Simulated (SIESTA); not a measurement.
A working SIESTA input for CuSiO₃ (Pmma, 10 atoms in the cell) (DFT, GGA PBEsol, numerical atomic orbitals DZP, PseudoDojo PBEsol standard norm-conserving potentials (rewritten from UPF to PSML)):

```
# files in the folder: Si.psml Cu.psml O.psml (PseudoDojo PBEsol standard)
SystemName  CuSiO3
SystemLabel siesta

NumberOfAtoms                10
NumberOfSpecies              3
%block ChemicalSpeciesLabel
  1 14 Si
  2 29 Cu
  3 8 O
%endblock ChemicalSpeciesLabel
LatticeConstant              1.0 Ang
%block LatticeVectors
     8.958140000    0.000000000    0.000000000
     0.000000000    2.860250000    0.000000000
     0.000000000    0.000000000    4.918240000
%endblock LatticeVectors
AtomicCoordinatesFormat      Bohr
%block AtomicCoordinatesAndAtomicSpecies
    12.696323390    2.702544574    8.158941990  1
     4.232107797    2.702544574    1.135184625  1
     8.464215593    0.000000000    4.647063308  2
     0.000000000    0.000000000    4.647063308  2
    10.110505526    2.702544574    6.465552121  3
     6.817925660    2.702544574    2.828574494  3
    15.282141253    2.702544574    6.465552121  3
     1.646289933    2.702544574    2.828574494  3
     4.232107797    0.000000000    8.785087300  3
    12.696323390    0.000000000    0.509039315  3
%endblock AtomicCoordinatesAndAtomicSpecies

XC.functional                GGA
XC.authors                   PBEsol
PAO.BasisSize                DZP
PAO.EnergyShift              0.01 Ry
MeshCutoff                   300 Ry
%block kgrid.MonkhorstPack
    2   0   0  0.0
    0   5   0  0.0
    0   0   3  0.0
%endblock kgrid.MonkhorstPack
OccupationFunction           FD
ElectronicTemperature        0.1 eV
Spin                         polarized
%block DM.InitSpin
  1 +0.00
  2 +0.00
  3 +1.00
  4 +1.00
  5 +0.00
  6 +0.00
  7 +0.00
  8 +0.00
  9 +0.00
  10 +0.00
%endblock DM.InitSpin

MaxSCFIterations             150
SCF.Mixer.Method             Pulay
SCF.Mixer.Weight             0.1
SCF.Mixer.History            8
SCF.DM.Tolerance             1.0E-05
Diag.ParallelOverK           true
WriteForces                  true
Charge.Mulliken              end
```

The run converged in 26 iterations: free energy E − TS -13231.3335 eV; top of the valence band (on the code's own zero) -4.80 eV; gap on the k-point mesh 0.17 eV; pressure -2.03 GPa; largest force (vector length) 0.658 eV/Å; size of the cell's spin moment 1.79 μB. Each of these slips is then made, one at a time:

(1)
```diff
+NetCharge                    1.0
```

(2)
```diff
-PAO.EnergyShift              0.01 Ry
+PAO.EnergyShift              0.1 Ry
```

Problem. What happens in each case?

Solution. 
(1) An unintended net charge. The run converged in 33 iterations without an error; against the sound input the pressure goes from -2.03 to -4.98 GPa, the largest force goes from 0.658 to 2.079 eV/Å and the size of the net moment goes from 0.18 to 0.00 μB/atom. The full log also holds: “madelung: WARNING: Charged system, but not an atom or molecule.” and “madelung: WARNING: Energy correction terms can not be applied.”.

(2) An energy shift that confines the orbitals too tightly. The run converged in 24 iterations without an error; against the sound input the free energy goes up by 5.77 eV/atom, the pressure goes from -2.03 to -62.34 GPa, the largest force goes from 0.658 to 3.456 eV/Å, the gap on the mesh goes from 0.168 to 0.455 eV and the size of the net moment moves little (0.18 to 0.20 μB/atom).

The starting cell comes from a database of computed structures (which also holds hypothetical and non-ambient phases and stackings), without a prior relaxation at this level. The magnetic order is the one reached from the typed start; others were not searched systematically. Values carry the incompleteness of an atom-centred basis.

Left out of this page: 3 runs of the series outside the window shown, repeating another row's setting, or not comparable.
